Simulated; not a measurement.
BaSnO₃ under load (space group Cmmm), PBEsol with spin-orbit coupling, rigid bands. Condition of this run: uniaxial stress along [110] of -2 GPa (compression positive) (the target of the relaxation). Band gap 0.79 eV, N_c = 1.65e18 cm⁻³ and N_v = 2.55e20 cm⁻³ at 300 K, conductivity masses along y (a = (4.14, 0.02, 0.00) Å; b = (0.02, 4.14, 0.00) Å; c = (0.00, 0.00, 4.11) Å) of 0.166 mₑ (electrons) and 1.98 mₑ (holes). Take k_BT = 0.02585 eV.

Task: What thermal injection velocity √(2k_BT/πm) limits a ballistic channel along the direction named?

Result: 1.32e7 cm/s for electrons and 3.82e6 cm/s for holes, a ratio of √(m_h/m_e) = 3.45, for dilute carriers.

Task: What built-in voltage has an abrupt junction with N_A = 1e17 and N_D = 1e17 cm⁻³, all dopants ionised?

Result: V_bi = E_g/e − (k_BT/e) ln(N_c N_v/(N_A N_D)) = 0.79 − 0.02585 × 10.65 = 0.51 V, for the computed gap.

Task: Find the intrinsic carrier density and the intrinsic Fermi level.

Result: n_i = √(N_c N_v) exp(−E_g/2k_BT) = 2.05e19 × exp(−15.28) = 4.7e12 cm⁻³. The level lies (k_BT/2) ln(N_v/N_c) = 65 meV from mid-gap (positive towards the conduction band). Each 0.1 eV added to the gap lowers n_i by a factor of 6.9.

Rigid bands with the computed gap; masses take one relaxation time for all states.
